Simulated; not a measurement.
A 97-atom cell of H interstitial in 2H silicon carbide, charge 0, off equilibrium (a step of a relaxation). Calculation: PBE, PAW (plane waves to 420 eV). 2×2×2 shifted k-points, spin-polarised from a moment of 1 μB. The relaxation began from the geometry relaxed at the charge before, with small random moves. Other starts of this defect can end lower.

```
97
Lattice="9.277 0.000 0.000 0.000 10.712 0.000 0.000 0.000 10.148" Properties=species:S:1:pos:R:3 pbc="T T T"
Si     0.006     1.801    -0.079
Si     0.000     3.567     2.549
Si     1.622     0.870     2.560
Si     1.554     4.459    -0.007
C      0.007     1.669     1.841
C      0.003     3.559     4.443
C      1.556     0.883     4.447
C      1.546     4.437     1.901
Si     0.010     1.776     5.076
Si     0.005     3.580     7.592
Si     1.561     0.888     7.601
Si     1.552     4.460     5.070
C      0.005     1.781     6.979
C      0.004     3.588     9.493
C      1.555     0.900     9.501
C      1.556     4.459     6.973
Si     0.004     7.138     0.000
Si    -0.001     8.918     2.539
Si     1.547     6.231     2.537
Si     1.526     9.832     0.007
C      0.007     7.135     1.907
C      0.002     8.918     4.443
C      1.551     6.241     4.441
C      1.558     9.807     1.919
Si     0.004     7.132     5.074
Si     0.005     8.919     7.620
Si     1.550     6.243     7.612
Si     1.550     9.802     5.079
C      0.005     7.136     6.979
C      0.003     8.915     9.520
C      1.552     6.244     9.518
C      1.550     9.814     6.980
Si     3.097     1.784    -0.014
Si     3.103     3.567     2.536
Si     4.642     0.882     2.537
Si     4.644     4.468    -0.002
C      3.112     1.786     1.897
C      3.098     3.562     4.439
C      4.643     0.884     4.442
C      4.641     4.463     1.904
Si     3.101     1.779     5.077
Si     3.100     3.567     7.612
Si     4.642     0.889     7.614
Si     4.642     4.457     5.073
C      3.102     1.785     6.976
C      3.102     3.573     9.515
C      4.644     0.886     9.517
C      4.642     4.462     6.979
Si     3.095     7.142     0.002
Si     3.106     8.909     2.544
Si     4.643     6.247     2.536
Si     4.637     9.811     0.000
C      3.092     7.128     1.907
C      3.100     8.914     4.449
C      4.644     6.239     4.443
C      4.646     9.809     1.908
Si     3.100     7.132     5.078
Si     3.097     8.922     7.614
Si     4.643     6.247     7.615
Si     4.643     9.807     5.080
C      3.096     7.137     6.984
C      3.083     8.931     9.522
C      4.645     6.254     9.519
C      4.643     9.815     6.985
Si     6.184     1.784    -0.004
Si     6.182     3.572     2.538
Si     7.661     0.875     2.574
Si     7.732     4.461    -0.005
C      6.175     1.790     1.907
C      6.189     3.565     4.441
C      7.730     0.888     4.456
C      7.734     4.443     1.901
Si     6.180     1.784     5.080
Si     6.185     3.568     7.610
Si     7.727     0.887     7.596
Si     7.734     4.462     5.072
C      6.183     1.784     6.979
C      6.186     3.570     9.515
C      7.726     0.905     9.498
C      7.730     4.459     6.974
Si     6.193     7.150    -0.002
Si     6.182     8.908     2.545
Si     7.740     6.237     2.537
Si     7.760     9.838     0.008
C      6.191     7.130     1.905
C      6.186     8.914     4.450
C      7.734     6.242     4.441
C      7.726     9.817     1.917
Si     6.186     7.133     5.080
Si     6.188     8.921     7.622
Si     7.737     6.243     7.610
Si     7.731     9.805     5.080
C      6.189     7.136     6.984
C      6.197     8.936     9.525
C      7.736     6.245     9.517
C      7.735     9.812     6.981
H     -0.023     0.557     1.333
```

### Question
Which atoms (counted from 1) feel the largest forces, and how much energy is released by the end of this relaxation?

### Answer

| atom | Fx | Fy | Fz | size (eV/Å) |
|---|---|---|---|---|
| H97 | 0.05 | -0.60 | -0.70 | 0.92 |
| C5 | -0.06 | 0.25 | 0.57 | 0.62 |
| Si67 | 0.31 | 0.00 | 0.01 | 0.31 |
| Si3 | -0.29 | 0.02 | 0.09 | 0.30 |
| C88 | -0.17 | -0.16 | 0.04 | 0.24 |
| Si2 | 0.04 | 0.22 | -0.03 | 0.22 |
Relaxation lowers the energy by 0.50 eV.
